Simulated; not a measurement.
# NbP, point defects

The reference is a 16-atom supercell of NbP (space group I4_1md, No. 109; a = 3.3205 Å, c = 11.2875 Å) at its relaxed geometry.

One neutral defect a cell, atoms relaxed at fixed cell.

The values are results of PBEsol (PAW; 420 eV plane waves; scalar-relativistic without spin-orbit coupling), not measurements.

| case | pressure | largest displacement of a host atom from its site in the perfect cell |
|---|---|---|
| perfect supercell | 0.0 GPa | – |
| Li interstitial (started 1.88 Å from the nearest host atom) | 5.5 GPa | 0.17 Å |
| H interstitial (started 1.96 Å from the nearest host atom) | 1.4 GPa | 0.03 Å |
| Nb vacancy | -1.8 GPa | 0.09 Å |
| P on a Nb site (antisite) | 1.5 GPa | 0.11 Å |

Displacements leave out any common shift of all atoms, and they don't count the defect atom itself: the antisite P moves much farther off the Nb site than any host atom moves. The cell is small, so the values are those of an ordered compound at a high defect concentration; dilute-limit values will differ. The defect cells have no symmetry (P1) before or after relaxation, so none held the atoms in place. Each defect was relaxed from one start only, so a lower minimum may exist. All final runs are without spin polarisation.
